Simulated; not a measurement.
The reference is LiCrO₂ (space group R-3m, No. 166; ferromagnetic).

```yaml
crystal:
  lattice:
    - [1.47240, 0.85009, 4.79702]
    - [-1.47240, 0.85009, 4.79702]
    - [0.00000, -1.70019, 4.79702]
  atoms:
    - { symbol: Li, position: [0.00000, 0.00000, 0.00000] }
    - { symbol: Cr, position: [0.50000, 0.50000, 0.50000] }
    - { symbol: O, position: [0.24117, 0.24117, 0.24117] }
    - { symbol: O, position: [0.75883, 0.75883, 0.75883] }
```

Computed with PBE, no spin-orbit coupling, earlier PAW set.

Each order is relaxed in cell and atoms; arrows give the starting signs on the magnetic atoms.

One change was made to it. Results:

| quantity | base | after |
|---|---|---|
| energy relative to the base (σ→0) | 0 meV/atom | -26 meV/atom |
| band gap | 1.15 eV | 1.50 eV |

Task: What was done to the base?
(A) ↑↓ start, q = (1/2, 1/2, 1/2), 8 atoms
(B) ↑↓ start, q = (0, 1/2, 1/2), 8 atoms
(C) non-magnetic

Result: B, ↑↓ start, q = (0, 1/2, 1/2), 8 atoms. For comparison, the band gap in the other runs: non-magnetic gives zero; ↑↓ start, q = (1/2, 1/2, 1/2), 8 atoms gives 1.41 eV.

The magnetic state is the one reached from the starting moments; the real material's order can differ, and small cells can't hold many antiferromagnetic ones. No phonon test of stability was made. No Hubbard U is applied, and correlation can decide whether such a compound is a metal. A gap here joins edges of opposite spin (a spin-flip gap). Spin-polarised in the final run: ↑↓ start, q = (0, 1/2, 1/2), 8 atoms, base and ↑↓ start, q = (1/2, 1/2, 1/2), 8 atoms; the other runs are not.
